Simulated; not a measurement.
Consider a (001) superlattice of 6 double layers of ZnSe and 6 of HgS (both in the zinc blende type), in-plane lattice that of Ge; the last plane of HgS is replaced by that of ZnSe, so both interfaces are alike; the cell holds Zn6Se7Hg6S5 (HgS held in this type, which need not be the stable form).

Computed with PBE (plane waves to 420 eV, PAW). No spin–orbit coupling; with elements this heavy it can move edges by tenths of an eV. Its k-point mesh 8×8×1, Fermi–Dirac width 0.01 eV.

Predict its period and gap.


| Property | Result |
|---|---|
| period | 36.33 Å |
| in-plane lattice vector | 4.078 Å |
| strain of bulk ZnSe held on this lattice, in plane and along the normal | +0.59 %, then -0.68 % |
| strain of bulk HgS held on this lattice, in plane and along the normal | -3.76 %, then +5.35 % |
| PBE gap of the superlattice over the mesh and listed points off it | under 0.05 eV, a closing that PBE's small gaps can cause |
